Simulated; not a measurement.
wurtzite SiC (P6_3mc), hydrostatic pressure: does the functional matter?

CSi has the hexagonal space group P6₃mc (No. 186), the wurtzite structure, Pearson symbol hP4. Lattice parameters: a = 3.0760 Å, b = 3.0760 Å, c = 5.0478 Å, α = 90.00°, β = 90.00°, γ = 120.00°. Si on 2b has 4 C at 1.883–1.897 Å (tetrahedral). C on 2b has 4 Si at 1.883–1.897 Å (tetrahedral). (Neighbours: up to the widest gap in distance over summed covalent radii, below 1.35, at either atom.)

One set of cells (cell and atoms relaxed with PBEsol, then loaded; compression positive), bands by the program at 2 levels. SOC is spin-orbit coupling.

```tsv
Level	gap at -15.00 GPa (eV)	gap unloaded (eV)	gap at 20.00 GPa (eV)
PBE+SOC	2.411	2.275	2.133
r2SCAN+SOC	2.761	2.650	2.534
```

**Question.** Which carries over between levels, the gap or its change?

**Answer.** Loaded minus unloaded: PBE+SOC 0.136 and -0.142 eV; r2SCAN+SOC 0.111 and -0.116 eV. The unloaded gaps spread over 0.375 eV and the shifts over 0.026 eV, so the levels agree better on the shift. Adding the shifts of PBE+SOC to the unloaded gap of r2SCAN+SOC gives 2.786 and 2.508 eV, against 2.761 and 2.534 eV computed.

 Gaps are resolved to about 0.01 eV; the mean electron masses of the levels agree within half at each load. Every relaxation keeps the wurtzite phase, so a transition, a distortion that breaks the symmetry or fracture can't show.
